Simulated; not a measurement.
The structure below was relaxed with r2SCAN (PAW; 500 eV plane waves; scalar-relativistic without spin-orbit coupling).

```
Re
1.0
   -1.54786     1.54786     1.54786
    1.54786    -1.54786     1.54786
    1.54786     1.54786    -1.54786
Re
1
Direct
  0.00000   0.00000   0.00000
```

Task: Find the space group and the Wyckoff positions.

Result: Space group Im-3m (No. 229); a = b = c = 3.096 Å, α = β = γ = 90.00°

```
atom  site  symmetry       x       y       z
----  ----  --------  ------  ------  ------
Re      2a      m-3m  0.0000  0.0000  0.0000
```

Task: Describe the coordination.

Result: The crystal has 2 atoms in its conventional cell. Lattice parameters: a = b = c = 3.096 Å, α = β = γ = 90.00°. Re is surrounded by 8 Re at 2.681 Å and 6 Re at 3.096 Å. (Neighbours: up to the widest gap in distance over summed covalent radii, below 1.35, at either atom.)

This bcc cell is hypothetical: it came from putting Re in the trigonal structure of Te and relaxing it. Rhenium's stable phase is hcp. Stability of the bcc cell was not tested. Run without spin polarisation: Re.
